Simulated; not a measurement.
Base system: IrGe (space group Pnma, No. 62; a = 5.550 Å, b = 3.557 Å, c = 6.250 Å). Axes: x, y, z lie along a, b, c of the conventional cell.

Structures relaxed with PBEsol/PAW, no spin-orbit coupling.

Base:

Simulated powder pattern, Cu Kα1, λ = 1.54056 Å (kinematic, ideal powder, no thermal factors, no anomalous dispersion; the 10 strongest lines at most, above 2 %, up to 2θ = 90°):

```tsv
2θ (°)	I/Imax (%)	hkl
28.54	26	(002)
28.85	76	(011)
32.23	24	(200)
41.74	40	(112)
43.58	43	(202)
43.80	100	(211)
46.52	20	(103)
50.74	31	(013)
51.32	25	(020)
69.56	22	(222)
```

One thing is altered: compressive biaxial strain of 2.56 % in the plane normal to [001], as in epitaxy on a mismatched substrate; the out-of-plane cell vector and the atoms relax.

Problem. How do the reflections move or split?

Solution. 
Simulated powder pattern, Cu Kα1, λ = 1.54056 Å (kinematic, ideal powder, no thermal factors, no anomalous dispersion; the 10 strongest lines at most, above 2 %, up to 2θ = 90°):

| 2θ (°) | I/Imax (%) | hkl |
|---|---|---|
| 27.67 | 29 | (002) |
| 29.23 | 82 | (011) |
| 33.10 | 24 | (200) |
| 41.73 | 39 | (112) |
| 43.67 | 48 | (202) |
| 44.74 | 100 | (211) |
| 45.41 | 22 | (103) |
| 49.92 | 35 | (013) |
| 52.78 | 25 | (020) |
| 70.84 | 24 | (222) |

The indices refer to the base's conventional cell; one index is shown for lines that coincide.

Without a gap, meshes like the base's 9×13×8 leave anisotropic stresses uncertain by several tenths of a GPa, and small strain energies with them. No phonon test of stability was made. The final runs are not spin-polarised.
